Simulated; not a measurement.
Functionals compared on a constructed model of the (0001) surface of hcp Co, ferromagnetic, from a spin-polarised start, a pseudomorphic layer of Ni in the host's stacking (bottom of the slab: a bare face, its two planes held), in the program (plane waves, PAW). The structure was relaxed with PBE; the other rows are single points on it. Cutoff 420 eV.

Set-up: 7 atoms, 12.3 Å thick at the start with caps and adatoms (thin: gaps and levels are the slab's own); mesh 17x17x1; 0.1 eV smearing; dipole correction on; 2 atoms held, the rest relaxed; held to the start's symmetry, so lower structures may exist; spin-polarised, ending with about 10.7 μB a cell; orders that need a larger cell were not tried, no spin-orbit, no U. In PBE it is, or lies within 0.01 eV a 1x1 cell of, the lowest of the 2 structures of its composition computed so far; subsurface sites and larger cells were not tried. These notes are the PBE run's.

```json
[
 {"functional": "PBE", "work function of the top face (eV)": "4.89", "magnetic moment of the cell (μB)": "10.70", "rough cost of the single point": "–"},
 {"functional": "RPBE", "work function of the top face (eV)": "___", "magnetic moment of the cell (μB)": "10.76", "rough cost of the single point": "around 100 core-seconds (rough)"}
]
```

Some entries are withheld; supply them.


- RPBE, work function of the top face (eV): 4.71

The program is a first-principles code.
